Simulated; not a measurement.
# Worked sum: formation energy of the neutral Sb_Ge + V_Ge in Ge (diamond, Fd-3m)

This concerns the formation energy of the neutral Sb_Ge + V_Ge in Ge (diamond, Fd-3m). Reaction: Sb (R-3m) + 52 Ge (diamond) → cell A.

A: a supercell of 54 sites of Ge (diamond, Fd-3m) with one empty Ge site amid 3 Ge and the Sb; Sb on a Ge site (3 Ge at 2.68 Å); the closest two of these centres are 2.0 Å apart; an odd number of electrons; spin state with PBE: no moments, so the odd electron is spread equally over both spins, whereas an isolated neutral centre would hold an unpaired electron.

The program with PAW potentials; structures come from PBE+D3(BJ) relaxations, nuclei static, no net charge. The program runs with its default PAW set. Other levels take these structures. The lattices are those relaxed with PBE+D3(BJ), so at other levels the solids can be strained. Larger cells are relaxed from a start prepared with the learned potential CHGNet till forces fall under 0.03 eV/Å, which some starts already meet. A dispersion term (D3(BJ), or D4 for r2SCAN) was computed beside these levels and is taken off wherever the name lacks it. The PAW files were made for PBE and serve at the other functionals too. Space groups of crystals are read within 0.01 Å. The runs are scalar-relativistic, without spin-orbit coupling. Mesh and cell size may move defect energies by 0.1 eV or more. Cell A has symmetry R3m within 0.02 Å and got no random move, so less symmetric positions, which may lie lower, weren't tried.

Total energies of the cells in eV, at zero smearing width. They compare only within one column; the weights balance every element.

```tsv
cell	atoms	weight	r2SCAN
A: Ge:Sb_Ge + V_Ge	53	+1	-230247.08068
Sb (R-3m)	2	−1/2	-12998.22837
Ge (diamond)	54	−26/27	-232355.85468
```

r2SCAN: (-230247.08068) − 1/2 × (-12998.22837) − 26/27 × (-232355.85468) = 2.116 eV.
